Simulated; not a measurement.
Take ZrSiO4 (space group I4_1/amd, No. 141; a = 6.6238 Å, c = 5.9886 Å) as the base.

Computed with plane-wave PAW DFT at the r2SCAN level (unnamed code 500 eV), scalar-relativistic without spin-orbit coupling.

One change was made to it. Results:

The lattice parameter a drops by 0.0745 Å to 6.549 Å; the smallest direct gap grows by 0.22 eV, from 5.46 eV to 5.68 eV.

Question: What was done to the base?
(A) pressure 50 GPa
(B) pressure 3 GPa
(C) pressure 7 GPa
(D) pressure −1 GPa

Answer: C, pressure 7 GPa. For comparison, the lattice parameter a in the other runs: pressure 50 GPa gives 6.259 Å; pressure −1 GPa gives 6.635 Å; pressure 3 GPa gives 6.590 Å.

Load acts through the strain it causes; cell and atoms are relaxed under it. No phonon test of stability was made. No other phases were tried under pressure.
